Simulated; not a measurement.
Base system: HgS in the zinc blende structure (space group F-43m, No. 216).

```
CELL_PARAMETERS angstrom
      0.00000     2.93793     2.93793
      2.93793     0.00000     2.93793
      2.93793     2.93793     0.00000
ATOMIC_POSITIONS crystal
  S  0.75000 0.75000 0.75000
  Hg 0.00000 0.00000 0.00000
```

Cartesian axes are those of the cell as printed.

All numbers come from PBEsol (plane waves to 420 eV, PAW, no spin-orbit coupling).

Before the change:

The pressure is 0.0 GPa and the shortest interatomic distance is 2.544 Å. The band gap is zero.

It is then changed as follows: the symmetric strain tensor [-0.0008 0.0032 -0.0042; 0.0032 0.0104 0.0032; -0.0042 0.0032 -0.0010], atoms relaxed at fixed cell.

### Question
How does this affect the pressure?

### Answer
The pressure (mean of the normal stresses, compression positive) goes from zero to -0.5 GPa.

### Question
What happens to the shortest interatomic distance?

### Answer
The shortest interatomic distance goes up by 0.007 Å (2.544 Å → 2.551 Å).

### Question
What does the calculation give for the energy relative to the base after the change?

### Answer
The energy increases by 0.8 meV/atom.

### Question
What happens to the band gap?

### Answer
The band gap stays close to zero: the calculation gives 0.009 eV after the change, where the strained cell no longer has the cubic symmetry that makes the bands touch at Γ.

Spin-orbit coupling, missing from the scalar runs, can matter with Hg. Stability against distortions was not tested. All final runs are without spin polarisation. A zero or small gap of HgS can be the functional's error rather than a property of the material.

The program is a first-principles code.
